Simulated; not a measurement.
SiF4 (I-43m, No. 217) was calculated with PBEsol (PAW).

Settings: plane-wave cutoff 520 eV, 10×10×10 k mesh, Fermi–Dirac smearing 0.01 eV, scalar-relativistic PAW data made under PBE.

Response to compression and expansion:

```tsv
V (Å³/atom)	P (GPa)	direct gap at Γ (eV)	smallest gap on the k mesh (eV)
17.444	0.11	8.332	7.885
17.808	0.06	8.314	7.897
18.171	0.01	8.297	7.906
18.534	-0.03	8.282	7.916
18.898	-0.06	8.269	7.926
```

The fundamental gap (7.91 eV at the equilibrium volume, with added k points) lies elsewhere than Γ–Γ.

Note: the relaxation could not lower the start's symmetry, so the cell can be a saddle point above a distorted one.

The program is a quantum-chemistry and plane-wave code.
